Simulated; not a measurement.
Base system: SnSe in the rock salt structure (space group Fm-3m, No. 225; a = 6.0604 Å). Axes: x, y, z lie along the cube axes.

The values are results of PBE, no spin-orbit coupling, earlier PAW set, not measurements.

Strains are applied to the cell and any free atomic positions relax; under biaxial strain the out-of-plane vector relaxes too.

One change was made to it. Results:

| quantity | base | after |
|---|---|---|
| energy relative to the base (free energy F) | 0 meV/atom | +5.3 meV/atom |
| pressure (mean of the normal stresses, compression positive) | 0.0 GPa | 1.4 GPa |
| shortest interatomic distance | 3.030 Å | 2.985 Å |

Q: Which of these changes matches the shifts?
A) tensor shear ε_xz = −1.13 %
B) biaxial strain −1.48 %, plane normal [001], relaxed out of plane
C) uniaxial strain ε_yy = −1.33 %

A: B, biaxial strain −1.48 %, plane normal [001], relaxed out of plane. For comparison, the energy relative to the base in the other runs: uniaxial strain ε_yy = −1.33 % gives +2.0 meV/atom; tensor shear ε_xz = −1.13 % gives +0.8 meV/atom.

The mesh was chosen for an insulator and is coarse for the gapless case. No phonon test of stability was made. All final runs are without spin polarisation.
